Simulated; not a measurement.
**Unnamed-code run on NiO (P1, 4 atoms in the cell): self-consistent single point**

Computed with LDA (PW92)+U, harder PAW files (source: dft) made with PBE (plane waves; the unnamed code).

The input file:

Unnamed-code input:
```yaml
crystal:
  lattice:
    - [4.180000, 2.090000, 2.090000]
    - [2.090000, 4.180000, 2.090000]
    - [2.090000, 2.090000, 4.180000]
  atoms:
    - { symbol: Ni, position: [-0.006743, 0.011070, -0.004201], spin: 2.0 }
    - { symbol: Ni, position: [0.493651, 0.509372, 0.500007], spin: -2.0 }
    - { symbol: O, position: [0.256845, 0.245867, 0.245541] }
    - { symbol: O, position: [0.756247, 0.733691, 0.758652] }
basis:
  ecutwfc: 68.4 Ry
kpoints:
  mp_grid:
    grid: [6, 6, 6]
hamiltonian:
  xc: lda
  pseudopotentials:
    kind: paw
    source: dft
  hubbard:
    sites:
      - { species: Ni, l: d, u_eff: 6.2 }
magnetization:
  spin_polarized: true
scf:
  occupations:
    method: gaussian
    width: 0.0037 Ry
output:
  forces: true
  eigenvalues: true
  stress: true
```

The program printed (abridged):

```
basis.fft_grid_basis auto: the FFT boxes are laid along the combinations [[1, 0, -1], [0, 1, -1], [0, 0, 1]] of the cell's own vectors, 2.956, 2.956 and 5.119 …
Ni: projections on atomic orbitals take those of the free atom [Ne] 3s2 3p6 3d8 4s2, of charge +0.00 (hamiltonian.pseudopotentials.projection_atoms) …
O: projections on atomic orbitals take those of the free atom [He] 2s2 2p4, of charge +0.00 (hamiltonian.pseudopotentials.projection_atoms) …
Pseudopotentials: kind: paw
Pseudopotential: Ni, paw, valence charge 18
Pseudopotential: O, paw, valence charge 6
Crystal: 4 atoms, lattice volume = 36.517 Å³
Basis set: ecut = 930.6294096127897 eV, 2413 PW (Γ), FFT grids on a1−a3, a2−a3, a3
Bands: 32, of which v1, the nominal top of the filled ones, is band 24 counted from 1 (23 counted from 0)
Symmetry: 1 space group operations
Space group: P1 (ITA 1), of the structure as read, at distance tolerance 3.3e-5 Å
Magnetic group: BNS 1.1 (UNI 1), of the structure as read, at distance tolerance 3.3e-5 Å
k-points: 112 of 216 (time reversal used)
PAW frozen core: Ni, regenerated for the run's functional, and the local potential with it
PAW frozen core: O, regenerated for the run's functional, and the local potential with it
Initial density: superposition of atomic densities (chi_scale 0.1, normalization cell, long waves kept (reshape's long-wave potential 0.00 eV rms))
Starting moments: Σ|m| = 4 μB on 2 of 4 sites
Starting magnetic order: compensated ferrimagnet; no operation exchanges its spin sublattices
Initial wavefunctions: pseudopotential atomic-orbital guess
Eigensolver: davidson
Functional: x = slater, c = lda
SCF iter   1: F=—  HF=-12654.694034 eV  |F-HF|=—  |Δ(HF+E_count)|=         —  Δρ=2.58e-1 (↑2.58e-1 ↓2.58e-1)  dr2=5.81e1  dr2_m=7.29e0  M=-0.001 μB ∫|m|=1.011 μB  β_m=0.30  ethr=3.10e-3  ⟨swp⟩=5.2  Hψ=25627  notcnv=0  defer=81
all-band conjugate gradients solve this SCF's bands
preconditioner: auto → Kerker (q_TF=auto, 2.855 Å⁻¹)
spin=Collinear: Kerker preconditioning applied to the charge; magnetization (m = ρ↑ − ρ↓) channel mixes plain (no charge-response kernel on spin).
SCF iter   2: F=—  HF=-12648.577004 eV  |F-HF|=—  |Δ(HF+E_count)|=    6.12e0  Δρ=7.27e-2 (↑7.27e-2 ↓7.27e-2)  dr2=1.31e0  dr2_m=5.41e-1  M=0.000 μB ∫|m|=2.941 μB  β_m=1.00  ethr=3.10e-3  ⟨swp⟩=3.0  Hψ=16575  notcnv=0  defer=654
preconditioner: auto → none
   [... lines left out ...]
SCF iter  15: F=—  HF=-12651.672791 eV  |F-HF|=—  |Δ(HF+E_count)|=   1.00e-6  Δρ=6.89e-5 (↑6.53e-5 ↓6.89e-5)  dr2=7.22e-7  dr2_m=8.76e-7  M=0.000 μB ∫|m|=3.494 μB  β_m=0.69  ethr=3.20e-8  ⟨swp⟩=2.1  Hψ=9077  notcnv=0  defer=776
SCF iter  16: F=—  HF=-12651.672797 eV  |F-HF|=—  |Δ(HF+E_count)|=   6.86e-6  Δρ=3.58e-5 (↑3.24e-5 ↓3.58e-5)  dr2=3.66e-7  dr2_m=2.13e-7  M=0.000 μB ∫|m|=3.494 μB  β_m=0.85  ethr=1.50e-9  ⟨swp⟩=2.0  Hψ=11768  notcnv=0  defer=776
SCF iter  17: F=—  HF=-12651.672801 eV  |F-HF|=—  |Δ(HF+E_count)|=   3.60e-6  Δρ=7.92e-5 (↑7.82e-5 ↓7.92e-5)  dr2=8.87e-6  dr2_m=3.40e-8  M=0.000 μB ∫|m|=3.494 μB  β_m=0.55  ethr=7.63e-10  ⟨swp⟩=3.0  Hψ=12727  notcnv=0  defer=776  recentre
SCF iter  18: F=-12651.672799 eV  HF=-12651.672799 eV  |F-HF|=3.70e-8  |Δ(HF+E_count)|=   1.74e-6  Δρ=1.18e-5 (↑1.18e-5 ↓1.01e-5)  dr2=8.51e-8  dr2_m=1.56e-8  M=0.000 μB ∫|m|=3.494 μB  ethr=2.08e-10  ⟨swp⟩=8.0  Hψ=37120  notcnv=0
SCF 1 converged in 18 iterations: F = -12651.672799 eV  dr2 = 8.51e-8
SCF converged after 18 iterations
Magnetization: 0.0000 μB (24.0000 up, 24.0000 down)
Absolute magnetization: 3.4952 μB (∫|ρ↑−ρ↓|, with the PAW one-centre terms)
Spin contamination: 1.8882 ħ² per cell (⟨S²⟩ above its minimum at these occupations)
Per-site moments (μB) at R_I (Å): [(1.6102015760678787, 0.8373117364801799), (-1.6141688134116168, 0.8464322484783307), (-0.003925433797454592, 0.8464322484783307), (0.004029381198595079, 0.8373117364801799)]
Free energy (F): -12651.672799 eV
Harris-Foulkes:  -12651.672799 eV  (|F-HF|=3.70e-8)
Internal energy: -12651.672799 eV  (E = F + TS)
E sigma→0 (E₀):  -12651.672799 eV
Fermi energy:    14.353474 eV
--- Per-component energies (eV) ---
  E_band       = -709.874685
  E_kinetic    = 1859.774529
  E_local      = -8864.054524  (includes V_loc(G=0)·N_el)
  E_nonlocal   = 1286.556222
  E_hartree    = 2949.229156
  E_xc         = -490.636212
  E_vxc        = -641.519650  (∫ρ·V_xc dr)
  E_hubbard    = 1.991575  (on-site DFT+U / exact-exchange correction)
  E_vhub       = -47.626120  (the Hubbard potential's part of the band-sum identity)
  E_paw        = -2900.086995  (= ΣΔE_a)
  E_vpaw       = -201.471170  (= ΣTr[D̂ρ^β])
  E_aug_tail   = 0.000197  (compensation charges beyond the density's cutoff)
  E_ewald      = -6495.508130
  E_core_change = 1.061384  (= ΣΔE_core)
  E_smearing   = -0.000000  (= −TS)
  E_closure    = -0.000000  (closes the sum)
  Σ components = -12651.672799   (vs F -12651.672799, Δ=0.00e0)
--- Forces (eV/Å), atoms counted from 1 ---
  atom   1  Ni     0.22004301    -0.28638092     0.12625494
  atom   2  Ni     0.05241805    -0.35140286    -0.10223602
  atom   3  O     -0.13703322     0.24581047     0.07688626
  atom   4  O     -0.13543012     0.39198174    -0.10090973
  max |Σ_I F_I| component: 8.43e-6 eV/Å
--- Stress (GPa, compression-positive) ---
       -8.760021      -0.063746      -0.132307
       -0.063705      -7.836350      -0.111013
       -0.132309      -0.111063      -8.872815
  P = ⅓ Tr σ = -8.4897 GPa (-84.897 kbar)
  The stress holds the Pulay correction. Without it, at fixed plane waves, as pw.x and ABINIT print it: P = -8.5548 GPa
--- Band table (eV; the first three rows and the last of 224) ---
  k-point 0 ↑: bands = ["-89.8590", "-87.8601", "-50.6630", "-50.6419", "-50.6337", "-48.7231", "-48.7055", "-48.6991", "-5.4088", "-3.8862", "5.4510", "6.7214", "6.7433", "8.2968", "8.3028", "8.5485", "9.4926", "9.5010", "10.8100", "11.6383", [...]
  k-point 1 ↑: bands = ["-89.8584", "-87.8594", "-50.6633", "-50.6463", "-50.6355", "-48.7235", "-48.7070", "-48.7046", "-5.1120", "-3.8635", "5.8842", "6.7471", "6.8234", "7.9676", "8.2959", "8.5726", "9.0178", "9.6191", "10.4690", "10.7086", [...]
  k-point 2 ↑: bands = ["-89.8574", "-87.8582", "-50.6667", "-50.6526", "-50.6386", "-48.7274", "-48.7127", "-48.7096", "-4.4524", "-3.7959", "6.3238", "6.8462", "6.9411", "7.3176", "7.9823", "8.5042", "8.6073", "9.6998", "10.0637", "10.5896", [...]
  k-point 111 ↓: bands = ["-89.8551", "-87.8636", "-50.6593", "-50.6363", "-50.6324", "-48.7273", "-48.7101", "-48.7020", "-4.7751", "-4.6715", "6.8122", "6.8253", "6.9658", "7.5717", "8.3721", "8.3858", "9.1905", "9.2208", "10.2587", "10.8099", [...]
Occupation matrices written to occupation_matrices
```

The run converged in 18 iterations.

The starting cell has typed, rounded lattice constants, without a prior relaxation at this level. Its atoms were displaced at random from the sites of space group no. 225. The magnetic order is the one reached from the typed start; others were not searched systematically. With U or open f shells several self-consistent states can exist. With a pressure of about -8 GPa the cell is away from its equilibrium volume at this level. The unnamed code's pressure includes its estimate of the finite-basis (Pulay) stress.

These are the values that this program gave, and no reference: magnets with a U can end in a higher state.

Cost on one core of a shared machine: roughly 2 min.
